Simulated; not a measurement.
The reference is CdF₂ in the fluorite structure (space group Fm-3m, No. 225; a = 5.4815 Å).

Structures relaxed with PBE, spin-orbit coupling left out.

Base:

Simulated powder pattern, Cu Kα, λ = 1.54184 Å (kinematic, ideal powder, no thermal factors, no anomalous dispersion; the 10 strongest lines at most, above 2 %, up to 2θ = 90°):

```csv
2θ (°),I/Imax (%),hkl
28.20,100,(111)
32.67,21,(200)
46.88,63,(220)
55.61,43,(311)
58.31,6.0,(222)
68.47,9.0,(400)
75.62,17,(331)
77.95,8.3,(420)
87.10,18,(422)
```

Perturbation: every Cd is replaced by Bi; the structure is relaxed again.

**Question.** How do the reflections move or split?

**Answer.** 
Simulated powder pattern, Cu Kα, λ = 1.54184 Å (kinematic, ideal powder, no thermal factors, no anomalous dispersion; the 10 strongest lines at most, above 2 %, up to 2θ = 90°):

```tsv
2θ (°)	d (Å)	I/Imax (%)	hkl
25.78	3.456	100	(111)
29.85	2.993	33	(200)
42.72	2.116	56	(220)
50.57	1.805	50	(311)
52.99	1.728	10	(222)
62.01	1.497	9.2	(400)
68.30	1.373	21	(331)
70.33	1.339	14	(420)
78.23	1.222	19	(422)
84.01	1.152	17	(511)
```

The indices refer to each structure's own conventional cell; one index is shown for lines that coincide.

Whether these cells are dynamically stable was not tested. As relaxed here, BiF2 is a hypothetical phase, not in the database extracts checked. The final runs are not spin-polarised. An odd electron count without spin: BiF2.
